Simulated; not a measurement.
The parent structure is an 8-atom supercell of TiAl$_{3}$ (space group I4/mmm, No. 139) at its relaxed geometry.

```yaml
crystal:
  lattice:
    - [-3.82386, 3.82386, 0.00000]
    - [1.91193, 1.91193, 4.27980]
    - [1.91193, 1.91193, -4.27980]
  atoms:
    - { symbol: Al, position: [0.00000, 0.50000, 0.50000] }
    - { symbol: Al, position: [0.50000, 0.00000, 0.00000] }
    - { symbol: Al, position: [0.25000, 0.50000, 0.00000] }
    - { symbol: Al, position: [0.75000, 0.00000, 0.50000] }
    - { symbol: Al, position: [0.75000, 0.50000, 0.00000] }
    - { symbol: Al, position: [0.25000, 0.00000, 0.50000] }
    - { symbol: Ti, position: [0.00000, 0.00000, 0.00000] }
    - { symbol: Ti, position: [0.50000, 0.50000, 0.50000] }
```

The values are results of r2SCAN (PAW; 500 eV plane waves; without spin-orbit coupling), earlier PAW set, not measurements.

Base values:

| Quantity | Value |
|---|---|
| Pressure | 0.0 GPa |

Now apply this change: one H atom is added in an open site, starting at fractional position [0.00000, 0.16667, 0.75000], 1.80 Å from the nearest host atom, atoms relaxed at fixed cell, starting from a slightly rattled geometry.

### Question
How does this affect the final site of the added atom?

### Answer
The final site of the added atom comes out as 1 Ti at 1.79 Å and 4 Al at 1.99 Å.

### Question
Predict the new largest displacement of a host atom from its site in the perfect cell.

### Answer
The largest displacement of a host atom from its site in the perfect cell comes out as 0.04 Å.

### Question
Predict the new pressure.

### Answer
The pressure goes from zero to 1.6 GPa.

In so small a cell the defect repeats every few ångströms: this is an ordered compound, not a dilute defect. The final runs are not spin-polarised. The defect cell is not spin-polarised.
